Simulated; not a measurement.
Start of a relaxation of (Si,Pb) alloy cell Pb3Si13 (diamond start), prepared with a machine-learned potential:

```yaml
crystal:
  lattice:
    - [-0.15269, 5.78688, 5.94730]
    - [5.57329, 0.06091, 5.73377]
    - [5.63419, 5.63419, 0.00000]
  atoms:
    - { symbol: Pb, position: [0.97814, 0.01776, 0.00205] }
    - { symbol: Pb, position: [0.96888, 0.03213, 0.49950] }
    - { symbol: Si, position: [0.98557, 0.50040, 0.02581] }
    - { symbol: Si, position: [0.98557, 0.50040, 0.48822] }
    - { symbol: Si, position: [0.49645, 0.99781, 0.00465] }
    - { symbol: Si, position: [0.49645, 0.99781, 0.50109] }
    - { symbol: Si, position: [0.48916, 0.50205, 0.00439] }
    - { symbol: Si, position: [0.55916, 0.48396, 0.47844] }
    - { symbol: Si, position: [0.15073, 0.14278, 0.10384] }
    - { symbol: Si, position: [0.15073, 0.14278, 0.60265] }
    - { symbol: Si, position: [0.13227, 0.60820, 0.12977] }
    - { symbol: Pb, position: [0.17600, 0.56121, 0.63140] }
    - { symbol: Si, position: [0.58674, 0.13543, 0.13892] }
    - { symbol: Si, position: [0.58050, 0.13376, 0.64287] }
    - { symbol: Si, position: [0.63182, 0.62177, 0.11832] }
    - { symbol: Si, position: [0.63182, 0.62177, 0.62810] }
```

Calculation: PBE (plane waves to 420 eV, PAW). Scalar-relativistic, without spin–orbit coupling. Its k-point mesh 5×5×5, Fermi–Dirac width 0.05 eV.

Held fixed: nothing of the cell; free forces relaxed under 0.03 eV/Å.

What does it relax into, and how much energy is released?

The energy falls by 0.487 eV, and the end has space group Cm, which the start had and the run cannot lower.

```yaml
crystal:
  lattice:
    - [-0.01750, 5.75177, 5.79309]
    - [5.71378, 0.02048, 5.75437]
    - [5.73427, 5.73427, 0.00000]
  atoms:
    - { symbol: Pb, position: [0.99876, 0.00500, 0.99812] }
    - { symbol: Pb, position: [0.99276, 0.01098, 0.49813] }
    - { symbol: Si, position: [0.98992, 0.49331, 0.02870] }
    - { symbol: Si, position: [0.98992, 0.49331, 0.48808] }
    - { symbol: Si, position: [0.49867, 0.00530, 0.99916] }
    - { symbol: Si, position: [0.49867, 0.00530, 0.49687] }
    - { symbol: Si, position: [0.49839, 0.49932, 0.00115] }
    - { symbol: Si, position: [0.52537, 0.49321, 0.49071] }
    - { symbol: Si, position: [0.14258, 0.14158, 0.11111] }
    - { symbol: Si, position: [0.14258, 0.14158, 0.60473] }
    - { symbol: Si, position: [0.13288, 0.60489, 0.13111] }
    - { symbol: Pb, position: [0.13721, 0.58581, 0.63849] }
    - { symbol: Si, position: [0.60214, 0.13454, 0.13166] }
    - { symbol: Si, position: [0.60239, 0.13455, 0.63153] }
    - { symbol: Si, position: [0.62389, 0.62566, 0.12613] }
    - { symbol: Si, position: [0.62389, 0.62566, 0.62432] }
```
